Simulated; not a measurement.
The parent structure is IrO2 in the rutile structure (space group P4_2/mnm, No. 136).

```
IrO2
1.0
    4.48769     0.00000     0.00000
    0.00000     4.48769     0.00000
    0.00000     0.00000     3.16146
Ir O
2 4
Cartesian
  0.00000   0.00000   0.00000
  2.24385   2.24385   1.58073
  1.38484   1.38484   0.00000
  3.62869   0.85900   1.58073
  0.85900   3.62869   1.58073
  3.10285   3.10285   0.00000
```

Cartesian axes are those of the cell as printed.

Method: plane-wave PAW DFT at the r2SCAN level (unnamed code 500 eV), without spin-orbit coupling.

For the base:

```
Item               Result
---------------  --------
Volume per atom  10.61 Å³
Pressure          0.0 GPa
```

The change: biaxial strain +1.60 %, plane normal [001], relaxed out of plane (Cartesian); in-plane vectors clamped, the third vector and the atoms free.

### Question
Estimate the effect on the volume per atom.

### Answer
The volume per atom grows by 0.23 Å³ (10.61 Å³ → 10.84 Å³).

### Question
What does the calculation give for the pressure after the change?

### Answer
The pressure (mean of the normal stresses, compression positive) goes from zero to -4.8 GPa.

No phonon test of stability was made. No Hubbard U is applied, and correlation can decide whether such a compound is a metal. All final runs are without spin polarisation.
